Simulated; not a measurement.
The parent structure is Cu3N (space group Pm-3m, No. 221; a = 3.721 Å).

Structures relaxed with LDA (PAW, scalar-relativistic without spin-orbit coupling).

Base:

Simulated powder pattern, Cu Kα1, λ = 1.54056 Å (kinematic, ideal powder, no thermal factors, no anomalous dispersion; the 10 strongest lines at most, above 2 %, up to 2θ = 90°):

```
2θ (°)  I/Imax (%)    hkl
------  ----------  -----
23.90           64  (100)
34.05           22  (110)
42.02          100  (111)
48.92           60  (200)
55.15           22  (210)
60.94          8.3  (211)
71.68           34  (220)
76.79          9.0  (221)
81.79          3.4  (310)
86.72           32  (311)
```

Perturbation: every lattice vector is shortened by 1.80 %; the atoms relax in the strained cell.

After the change:

Simulated powder pattern, Cu Kα1, λ = 1.54056 Å (kinematic, ideal powder, no thermal factors, no anomalous dispersion; the 10 strongest lines at most, above 2 %, up to 2θ = 90°):

```json
[
 {"2θ (°)": "24.34", "d (Å)": "3.654", "I/Imax (%)": "65", "hkl": "(100)"},
 {"2θ (°)": "34.69", "d (Å)": "2.584", "I/Imax (%)": "22", "hkl": "(110)"},
 {"2θ (°)": "42.83", "d (Å)": "2.110", "I/Imax (%)": "100", "hkl": "(111)"},
 {"2θ (°)": "49.87", "d (Å)": "1.827", "I/Imax (%)": "59", "hkl": "(200)"},
 {"2θ (°)": "56.25", "d (Å)": "1.634", "I/Imax (%)": "22", "hkl": "(210)"},
 {"2θ (°)": "62.18", "d (Å)": "1.492", "I/Imax (%)": "8.2", "hkl": "(211)"},
 {"2θ (°)": "73.21", "d (Å)": "1.292", "I/Imax (%)": "33", "hkl": "(220)"},
 {"2θ (°)": "78.46", "d (Å)": "1.218", "I/Imax (%)": "8.9", "hkl": "(221)"},
 {"2θ (°)": "83.62", "d (Å)": "1.155", "I/Imax (%)": "3.4", "hkl": "(310)"},
 {"2θ (°)": "88.72", "d (Å)": "1.102", "I/Imax (%)": "32", "hkl": "(311)"}
]
```

The indices refer to the base's conventional cell; one index is shown for lines that coincide.

Whether these cells are dynamically stable was not tested. The final runs are not spin-polarised.
